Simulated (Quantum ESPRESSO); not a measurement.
# A self-consistent single point of LiCl (Fm-3m, 2 atoms in the cell) with Quantum ESPRESSO

Method: PBE, SSSP 1.1.2 efficiency (PBE) pseudopotentials (plane waves; Quantum ESPRESSO).

Input as run:

```fortran
&CONTROL
   calculation = 'scf',
   prefix = 'pwscf',
   outdir = './tmp',
   pseudo_dir = './',
   tprnfor = .true.,
   tstress = .true.,
/
&SYSTEM
   ibrav = 2,
   celldm(1) = 9.62895963,
   nat = 2,
   ntyp = 2,
   ecutwfc = 40,
   ecutrho = 320,
   occupations = 'smearing',
   smearing = 'fd',
   degauss = 0.000734986,
/
&ELECTRONS
   conv_thr = 1e-10,
   mixing_beta = 0.7,
/
ATOMIC_SPECIES
Li     6.9400  li_pbe_v1.4.uspp.F.UPF
Cl    35.4500  cl_pbe_v1.4.uspp.F.UPF
ATOMIC_POSITIONS {crystal}
Li    0.00000000    0.00000000    0.00000000
Cl    0.50000000    0.50000000    0.50000000
K_POINTS {automatic}
9 9 9  1 1 1
```

Output, abridged:

```
     G-vector sticks info
     --------------------
     sticks:   dense  smooth     PW     G-vecs:    dense   smooth      PW
     Sum        1027     511    163                21595     7631    1459

     bravais-lattice index     =            2
     lattice parameter (alat)  =       9.6290  a.u.
     unit-cell volume          =     223.1917 (a.u.)^3
     number of atoms/cell      =            2
     number of atomic types    =            2
     number of electrons       =        10.00
     number of Kohn-Sham states=            9
     kinetic-energy cutoff     =      40.0000  Ry
     charge density cutoff     =     320.0000  Ry
     scf convergence threshold =      1.0E-10
     mixing beta               =       0.7000
     number of iterations used =            8  plain     mixing
     Exchange-correlation=  SLA  PW   PBX  PBC
                           (   1   4   3   4   0   0   0)

     crystal axes: (cart. coord. in units of alat)
               a(1) = (  -0.500000   0.000000   0.500000 )
               a(2) = (   0.000000   0.500000   0.500000 )
               a(3) = (  -0.500000   0.500000   0.000000 )

     reciprocal axes: (cart. coord. in units 2 pi/alat)
               b(1) = ( -1.000000 -1.000000  1.000000 )
               b(2) = (  1.000000  1.000000  1.000000 )
               b(3) = ( -1.000000  1.000000 -1.000000 )

     ./li_pbe_v1.4.uspp.F.UPF
     Pseudo is Ultrasoft, Zval =  3.0
     Using radial grid of  751 points,  5 beta functions with:
     Q(r) pseudized with 10 coefficients,  rinner =    1.150   1.150   1.150

     ./cl_pbe_v1.4.uspp.F.UPF
     Pseudo is Ultrasoft + core correction, Zval =  7.0
     Using radial grid of  909 points,  6 beta functions with:
     Q(r) pseudized with  8 coefficients,  rinner =    1.300   1.300   1.300
                                                       1.300   1.300

     atomic species   valence    mass     pseudopotential
     Li                3.00     6.94000     Li( 1.00)
     Cl                7.00    35.45000     Cl( 1.00)

     48 Sym. Ops., with inversion, found

   Cartesian axes

     site n.     atom                  positions (alat units)
         1        Li     tau(   1) = (   0.0000000   0.0000000   0.0000000  )
         2        Cl     tau(   2) = (  -0.5000000   0.5000000   0.5000000  )

     number of k points=    85  Fermi-Dirac smearing, width (Ry)=  0.0007
                       cart. coord. in units 2pi/alat
        k(    1) = (  -0.0555556   0.0555556   0.0555556), wk =   0.0054870
        k(    2) = (  -0.1666667   0.1666667  -0.0555556), wk =   0.0164609
        k(    3) = (  -0.2777778   0.2777778  -0.1666667), wk =   0.0164609
   [... 82 lines left out ...]

     Dense  grid:    21595 G-vectors     FFT dimensions: (  40,  40,  40)

     Smooth grid:     7631 G-vectors     FFT dimensions: (  27,  27,  27)

     Initial potential from superposition of free atoms

     starting charge       9.5492, renormalised to      10.0000

     negative rho (up, down):  1.560E-02 0.000E+00

     Self-consistent Calculation

     iteration #  1     ecut=    40.00 Ry     beta= 0.70
     Davidson diagonalization with overlap
     ethr =  1.00E-02,  avg # of iterations =  5.0

     Threshold (ethr) on eigenvalues was too large:
     Diagonalizing with lowered threshold

     Davidson diagonalization with overlap
     ethr =  1.62E-04,  avg # of iterations =  4.2

     negative rho (up, down):  1.464E-02 0.000E+00

     total energy              =     -48.03028195 Ry
     estimated scf accuracy    <       0.01762031 Ry

     iteration #  2     ecut=    40.00 Ry     beta= 0.70
     Davidson diagonalization with overlap
     ethr =  1.76E-04,  avg # of iterations =  1.9

     negative rho (up, down):  1.445E-02 0.000E+00

     total energy              =     -48.03097632 Ry
     estimated scf accuracy    <       0.00084259 Ry

     iteration #  3     ecut=    40.00 Ry     beta= 0.70
     Davidson diagonalization with overlap
     c_bands:  1 eigenvalues not converged
     ethr =  8.43E-06,  avg # of iterations =  4.6

     negative rho (up, down):  1.442E-02 0.000E+00

     total energy              =     -48.03121182 Ry
     estimated scf accuracy    <       0.00002001 Ry

   [... 2 blocks of this kind left out ...]

     iteration #  6     ecut=    40.00 Ry     beta= 0.70
     Davidson diagonalization with overlap
     ethr =  2.28E-09,  avg # of iterations =  3.1

     negative rho (up, down):  1.439E-02 0.000E+00

     total energy              =     -48.03123052 Ry
     estimated scf accuracy    <          3.0E-09 Ry

     iteration #  7     ecut=    40.00 Ry     beta= 0.70
     Davidson diagonalization with overlap
     ethr =  3.03E-11,  avg # of iterations =  5.0

     negative rho (up, down):  1.439E-02 0.000E+00

     End of self-consistent calculation

          k =-0.0556 0.0556 0.0556 (   941 PWs)   bands (ev):

   -41.5970 -11.6077   1.7264   1.8355   1.8355   8.3977  13.4479  13.6855
    13.6855

          k =-0.1667 0.1667-0.0556 (   936 PWs)   bands (ev):

   -41.5965 -11.5259   1.2319   1.6894   1.8389   8.8656  12.7872  13.4982
    13.6504

   [... 83 blocks of this kind left out ...]

     the Fermi energy is     5.0837 ev

!    total energy              =     -48.03123052 Ry
     estimated scf accuracy    <          3.6E-11 Ry
     smearing contrib. (-TS)   =       0.00000000 Ry
     internal energy E=F+TS    =     -48.03123052 Ry

     The total energy is F=E-TS. E is the sum of the following terms:
     one-electron contribution =     -10.28049968 Ry
     hartree contribution      =       7.56582731 Ry
     xc contribution           =     -12.94641710 Ry
     ewald contribution        =     -32.37014106 Ry

     convergence has been achieved in   7 iterations

     negative rho (up, down):  1.439E-02 0.000E+00

     Forces acting on atoms (cartesian axes, Ry/au):

     atom    1 type  1   force =     0.00000000    0.00000000    0.00000000
     atom    2 type  2   force =     0.00000000    0.00000000    0.00000000

     Total force =     0.000000     Total SCF correction =     0.000000

     negative rho (up, down):  1.439E-02 0.000E+00
          total   stress  (Ry/bohr**3)                   (kbar)     P=       10.73
   0.00007293   0.00000000   0.00000000           10.73        0.00        0.00
   0.00000000   0.00007293  -0.00000000            0.00       10.73       -0.00
   0.00000000  -0.00000000   0.00007293            0.00       -0.00       10.73

   JOB DONE.
```

The run converged in 7 iterations.

The starting cell comes from a database of computed structures (which also holds hypothetical and non-ambient phases and stackings), without a prior relaxation at this level. Its lattice was rescaled by a random factor within 2.5 % of one. The shifted mesh does not hold Γ, so a gap read on it misses any band edge there.
